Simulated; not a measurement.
**A computed series for PbSe: response to strain**

Base system: PbSe in the rock salt structure (space group Fm-3m, No. 225; a = 6.2177 Å). Axes: x, y, z lie along the cube axes.

Strains are applied to the cell and any free atomic positions relax; under biaxial strain the out-of-plane vector relaxes too.

All numbers come from PBE (PAW; 420 eV plane waves; spin-orbit coupling left out), earlier PAW set.

Candidates:
(a) biaxial strain +1.26 %, plane normal [110], relaxed out of plane
(b) isotropic strain −3.35 %
(c) biaxial strain +0.55 %, plane normal [001], relaxed out of plane
(d) biaxial strain +4.69 %, plane normal [111], relaxed out of plane

Notes on the quantities. energy relative to the base: free energy F.

Task: Order them by energy relative to the base, lowest first.

Result: (c) biaxial strain +0.55 %, plane normal [001], relaxed out of plane (+0.7 meV/atom), (a) biaxial strain +1.26 %, plane normal [110], relaxed out of plane (+2.6 meV/atom), (d) biaxial strain +4.69 %, plane normal [111], relaxed out of plane (+26 meV/atom), (b) isotropic strain −3.35 % (+49 meV/atom)

A biaxial case was relaxed in a doubled cell and then solved in the primitive one. No phonon test of stability was made.
